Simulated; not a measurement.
Base system: Fe2CoO4 in the spinel structure (space group Fd-3m, No. 227; ferrimagnetic), with all Co on the tetrahedral and all Fe on the octahedral sites. This is a hypothetical normal spinel; real cobalt ferrite is mostly inverse.

```
Fe2CoO4
1.0
    0.00000     4.07007     4.07007
    4.07007     0.00000     4.07007
    4.07007     4.07007     0.00000
Fe Co O
4 2 8
Direct
  0.12500   0.12500   0.62500
  0.12500   0.62500   0.12500
  0.12500   0.12500   0.12500
  0.62500   0.12500   0.12500
  0.75000   0.75000   0.75000
  0.50000   0.50000   0.50000
  0.36911   0.36911   0.89266
  0.88089   0.35734   0.88089
  0.36911   0.36911   0.36911
  0.35734   0.88089   0.88089
  0.36911   0.89266   0.36911
  0.88089   0.88089   0.35734
  0.89266   0.36911   0.36911
  0.88089   0.88089   0.88089
```

All numbers come from PBEsol (PAW, no spin-orbit coupling).

Before the change:

```
Item       Result
--------  -------
Pressure  0.0 GPa
```

Now apply this change: an isotropic linear strain of +0.37 %; the atoms relax in the strained cell.

Task: What happens to the energy relative to the base and pressure?

Result: The energy grows by 0.5 meV/atom; the pressure goes from zero to -1.4 GPa.

Stability against distortions was not tested. The base was started from Fe moments of 4 μB but ended as a metal with about 2.7 μB per Fe, far below high-spin Fe3+; real cobalt ferrite is a high-spin insulator, so the energy and pressure here belong to this low-moment state. No Hubbard U is applied and the magnetic state is the run's own (Fe2CoO4 ferrimagnetic).
